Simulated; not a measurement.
# tetragonal ZrO2 (0 0 1) on alpha cristobalite (0 0 1), 2 Al on Zr sites and one O taken out at each interface, 2 anions of the cut taken off so that formal charges cancel (film strained to the substrate, faces as cut)

A periodic stack without vacuum, tetragonal ZrO2 (0 0 1) on alpha cristobalite (0 0 1), 2 Al on Zr sites and one O taken out at each interface, 2 anions of the cut taken off so that formal charges cancel (film strained to the substrate, faces as cut): substrate slab Si8O14, film Al4Zr6O20, surface cells [[0, 1], [-1, 0]] and [[-1, 1], [-1, -1]], film strained by -0.7 and -0.7 %, faces Si/Si and O/O as cut (like faces can put a slab off its formula).

The start was prepared with a machine-learned potential, and the result is one local minimum, with the in-plane cell held and forces under 0.04 eV/Å; the film can end far from its bulk form.

Calculation: PBE (plane waves to 420 eV, PAW). Spin–orbit coupling is left out; the runs are not spin-polarised; PBE gaps are too small against experiment. Its k-point mesh 5×5×1, Fermi–Dirac width 0.05 eV.

- interface area: 25.8 Å²
- period: 27.75 Å
- gaps between the outermost planes at the two interfaces: 0.72 and 0.58 Å
- O–Si contacts across the interfaces within 1.22 times the sum of covalent radii: 4, mean 1.65 Å

```
CELL_PARAMETERS angstrom
      5.08265     0.00030     0.06580
      0.00103     5.08203    -0.10180
     -0.47070    -0.56525    27.76384
ATOMIC_POSITIONS crystal
  Si 0.21928 0.00130 0.14528
  Si 0.79315 0.45186 0.01496
  Si 0.71940 0.98239 0.07915
  Si 0.23314 0.51540 0.21152
  O  0.31118 0.25740 0.17786
  O  0.45928 0.91149 0.10959
  O  0.64705 0.22127 0.04371
  O  0.96039 0.07895 0.11415
  O  0.14340 0.75627 0.17823
  O  0.80997 0.72120 0.04784
  Si 0.23167 0.08675 0.40940
  Si 0.73331 0.52896 0.27769
  Si 0.72475 0.04469 0.34379
  Si 0.28467 0.61076 0.47354
  O  0.33112 0.36467 0.43440
  O  0.47009 0.96964 0.37573
  O  0.64258 0.28202 0.30896
  O  0.97173 0.14286 0.37703
  O  0.98885 0.44016 0.24578
  O  0.15285 0.86649 0.44838
  O  0.48998 0.60788 0.24273
  O  0.81214 0.78407 0.31174
  Al 0.74306 0.61686 0.54990
  Al 0.19393 0.26383 0.55638
  Zr 0.72365 0.16445 0.62594
  Zr 0.23394 0.74208 0.63814
  O  0.06293 0.48393 0.51180
  O  0.57220 0.82153 0.59892
  O  0.98727 0.46742 0.59944
  O  0.55270 0.70735 0.49958
  O  0.05126 0.96902 0.57654
  O  0.53701 0.31626 0.56189
  Zr 0.80710 0.82212 0.73753
  Zr 0.28500 0.27336 0.72351
  Zr 0.71718 0.36817 0.81240
  Zr 0.23591 0.91004 0.85807
  O  0.50908 0.96373 0.69155
  O  0.03964 0.57263 0.70017
  O  0.43929 0.08128 0.79654
  O  0.97322 0.70124 0.80470
  O  0.01403 0.03956 0.67337
  O  0.45563 0.41560 0.65777
  O  0.95578 0.17458 0.76337
  O  0.52594 0.54948 0.75565
  Al 0.77828 0.49543 0.90823
  Al 0.27579 0.41827 0.94551
  O  0.08331 0.66243 0.91525
  O  0.07254 0.35560 0.99402
  O  0.89517 0.21373 0.87129
  O  0.54919 0.63251 0.86691
  O  0.60692 0.51403 0.96593
  O  0.37902 0.15698 0.90723
```
